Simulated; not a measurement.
Results of PBEsol (plane waves, PAW) for YN (model structure, started from the alpha GeTe type, Fm-3m, No. 225, 2 atoms in the cell).

Settings: plane-wave cutoff 500 eV, 14×14×14 k mesh, Fermi–Dirac smearing 0.05 eV, scalar-relativistic PAW data made under PBE.

Cell (relaxed at this level):

Space group Fm-3m (No. 225); a = b = c = 4.8562 Å, α = β = γ = 90.00°

```
atom  site  symmetry       x       y       z
----  ----  --------  ------  ------  ------
Y       4b      m-3m  0.5000  0.5000  0.5000
N       4a      m-3m  0.0000  0.0000  0.0000
```
(The calculation used a cell of 2 atoms; values per cell refer to that cell.)

Question: Give the computed band gap.

Answer: 
* **band gap**: 0.08 eV (under three smearing widths, so not firm)

Spin–orbit coupling is not included.

Cost on a shared machine: around 90 core-seconds (rough).

A model structure was made by putting elements into a prototype or built by hand; here it ended with the formula and space group of a phase in our tables.
